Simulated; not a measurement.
Migration barriers of interstitials in halides: PBE bands (plane waves to 420 eV, PAW, climbing-image NEB) beside r2SCAN single points (500 eV) at the PBE geometries. Forward barriers of single hops from the lowest site run, static nuclei, no finite-size correction. A single hop can be a local jump that doesn't by itself carry the defect through the crystal, as where Li jumps beside the Cu in LiF. P4_2/mnm is the high-temperature phase of CaCl2. The rows are a random draw from the bands that converged and passed our checks of state and shape. Saddle orders were checked for a part of the study's bands only and are not shown. Charge states are imposed. Spin-orbit coupling is left out.

```json
[
 {"Defect": "interstitial F in rock-salt LiF, charge -1", "Route": "F moves farthest", "Hop (Å), direction in the unit cell": "1.63 along (0.17, -0.17, 0.32)", "End over start, densest mesh run (eV)": "0.00", "Cell and PBE mesh": "64 sites, Γ", "r2SCAN k-points": "same mesh", "PBE (eV)": "0.33", "r2SCAN (eV)": "0.33"},
 {"Defect": "interstitial Ag in rock-salt AgCl, charge +1", "Route": "Ag moves farthest", "Hop (Å), direction in the unit cell": "2.22 along (-0.18, 0.18, -0.30)", "End over start, densest mesh run (eV)": "0.00", "Cell and PBE mesh": "64 sites, one k-point at (0.250, 0.250, 0.250)", "r2SCAN k-points": "same mesh", "PBE (eV)": "0.18", "r2SCAN (eV)": "[?]"},
 {"Defect": "interstitial Na in rock-salt NaCl, charge +1", "Route": "Na moves farthest", "Hop (Å), direction in the unit cell": "2.83 along (0.00, 0.50, 0.00)", "End over start, densest mesh run (eV)": "0.00", "Cell and PBE mesh": "64 sites, Γ", "r2SCAN k-points": "same mesh", "PBE (eV)": "0.44", "r2SCAN (eV)": "0.47"},
 {"Defect": "interstitial Cu in CaCl2 (P4_2/mnm), charge +1", "Route": "Cu moves farthest", "Hop (Å), direction in the unit cell": "2.08 along (0.00, 0.00, -0.50)", "End over start, densest mesh run (eV)": "0.00", "Cell and PBE mesh": "72 sites, Γ", "r2SCAN k-points": "same mesh", "PBE (eV)": "0.10", "r2SCAN (eV)": "[?]"},
 {"Defect": "interstitial Li in rock-salt LiF, charge +1", "Route": "Li moves farthest", "Hop (Å), direction in the unit cell": "2.02 along (0.00, 0.00, -0.50)", "End over start, densest mesh run (eV)": "0.00", "Cell and PBE mesh": "64 sites, Γ", "r2SCAN k-points": "same mesh", "PBE (eV)": "0.52", "r2SCAN (eV)": "0.53"},
 {"Defect": "interstitial Cu in rock-salt LiF, charge +1", "Route": "Li moves farthest", "Hop (Å), direction in the unit cell": "1.78 along (0.00, 0.00, 0.44)", "End over start, densest mesh run (eV)": "0.00", "Cell and PBE mesh": "64 sites, Γ", "r2SCAN k-points": "same mesh", "PBE (eV)": "0.19", "r2SCAN (eV)": "0.21"},
 {"Defect": "interstitial Li in rock-salt LiF, charge +1", "Route": "Li moves farthest", "Hop (Å), direction in the unit cell": "1.67 along (-0.19, 0.31, -0.19)", "End over start, densest mesh run (eV)": "0.00", "Cell and PBE mesh": "64 sites, Γ", "r2SCAN k-points": "same mesh", "PBE (eV)": "0.53", "r2SCAN (eV)": "0.55"}
]
```

Problem. Fill in the missing entries.

Solution. 
- interstitial Cu in CaCl2 (P4_2/mnm), charge +1, r2SCAN (eV): 0.12
- interstitial Ag in rock-salt AgCl, charge +1, r2SCAN (eV): 0.24
